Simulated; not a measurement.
## Effect of Ge interstitial (started 2.35 Å from the nearest host atom), symmetric start on Ge

Base system: an 8-atom supercell of Ge in the diamond structure (space group Fd-3m, No. 227; a = 5.7617 Å) at its relaxed geometry.

Perturbation: a neutral Ge interstitial (started 2.35 Å from the nearest host atom), symmetric start, atoms relaxed at fixed cell.

Calculations: PBE (PAW, no spin-orbit coupling). Γ-centred 6×6×6 mesh, Fermi–Dirac width 0.05 eV.

```yaml
pressure: 9.9 GPa (base 0.0 GPa)
largest_displacement_of_a_host_atom_from_its_site_in_the_perfect_cell: 0.07 Å
final_site_of_the_added_atom: 10 Ge at 2.56–2.88 Å
```

Final structure:

```yaml
crystal:
  lattice:
    - [-5.76168, 0.00000, 0.00000]
    - [0.00000, 0.00000, 5.76168]
    - [0.00000, 5.76168, 0.00000]
  atoms:
    - { symbol: Ge, position: [0.50908, 0.50908, 0.49092] }
    - { symbol: Ge, position: [0.00931, 0.50937, 0.99069] }
    - { symbol: Ge, position: [0.00931, 0.00931, 0.49063] }
    - { symbol: Ge, position: [0.50937, 0.00931, 0.99069] }
    - { symbol: Ge, position: [0.26563, 0.75310, 0.73437] }
    - { symbol: Ge, position: [0.75278, 0.75278, 0.24722] }
    - { symbol: Ge, position: [0.75310, 0.26563, 0.73437] }
    - { symbol: Ge, position: [0.26563, 0.26563, 0.24690] }
    - { symbol: Ge, position: [0.00913, 0.00913, 0.99087] }
```

In so small a cell the defect repeats every few ångströms: this is an ordered compound, not a dilute defect. The defect started on the symmetric site and kept its symmetry, so it may sit on a saddle. The defect cell is not spin-polarised.
